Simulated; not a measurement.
MgS, response to strain

Take MgS in the rock salt structure (space group Fm-3m, No. 225; a = 5.230 Å) as the base. Axes: x, y, z lie along the cube axes.

Strains are applied to the cell and any free atomic positions relax; under biaxial strain the out-of-plane vector relaxes too.

Calculations: PBE (PAW, without spin-orbit coupling).

| variant | ratio −ε⊥/ε∥ | smallest direct gap | band gap |
|---|---|---|---|
| base | – | 3.60 eV | 2.76 eV |
| biaxial strain −2.50 %, plane normal [111], relaxed out of plane | 0.53 | 3.73 eV | 2.68 eV |
| biaxial strain −2.08 %, plane normal [111], relaxed out of plane | 0.53 | (withheld) | (withheld) |
| biaxial strain −1.67 %, plane normal [111], relaxed out of plane | 0.53 | 3.70 eV | 2.72 eV |
| biaxial strain −1.25 %, plane normal [111], relaxed out of plane | 0.53 | 3.68 eV | 2.73 eV |
| biaxial strain −0.42 %, plane normal [111], relaxed out of plane | – | 3.63 eV | 2.75 eV |
| biaxial strain +0.83 %, plane normal [111], relaxed out of plane | 0.52 | 3.43 eV | 2.66 eV |
| biaxial strain +1.25 %, plane normal [111], relaxed out of plane | 0.52 | 3.35 eV | 2.60 eV |
| biaxial strain +1.67 %, plane normal [111], relaxed out of plane | 0.52 | 3.26 eV | 2.55 eV |
| biaxial strain +2.50 %, plane normal [111], relaxed out of plane | 0.52 | 3.09 eV | 2.45 eV |

### Question
Some entries are withheld; estimate them.

### Answer

- biaxial strain −2.08 %, plane normal [111], relaxed out of plane, smallest direct gap: 3.72 eV
- biaxial strain −2.08 %, plane normal [111], relaxed out of plane, band gap: 2.70 eV

No phonon test of stability was made.
